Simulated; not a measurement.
```yaml
crystal:
  lattice:
    - [8.65900, 0.00000, 0.00000]
    - [4.32950, 7.49891, 0.00000]
    - [4.32950, -2.49964, 3.37781]
  atoms:
    - { symbol: Cs, position: [0.00000, 0.00000, 0.00000] }
    - { symbol: Pb, position: [0.00000, 0.50000, 0.50000] }
    - { symbol: Br, position: [0.50000, 0.00000, 0.00000] }
    - { symbol: Br, position: [0.00000, 0.50000, 0.00000] }
    - { symbol: Br, position: [0.50000, 0.50000, 0.00000] }
```

No spin polarisation.

The values are results of PBE, PAW, 420 eV (scalar-relativistic without spin-orbit coupling), not measurements. Settings: 6×6×6 k-points, 0.05 eV Fermi–Dirac smearing.

Problem. Predict the gap character, pressure and band gap.

Solution. 
* **Gap character**: direct at T
* **Pressure (mean of the normal stresses, compression positive)**: -0.26 GPa
* **Band gap**: 1.75 eV

With Pb present, leaving out spin-orbit coupling can change the band edges. The cells carry an imposed strain or load. Stability against distortions was not tested. The cell was made from CsPbBr₃ in the cubic perovskite structure (space group Pm-3m, No. 221) by this change: biaxial strain +2.00 %, plane normal [111], relaxed out of plane. Many cubic perovskites are stable only at high temperature; tilts and polar distortions were not tested. This is not the structure that CsPbBr3 has at room temperature and ambient pressure.
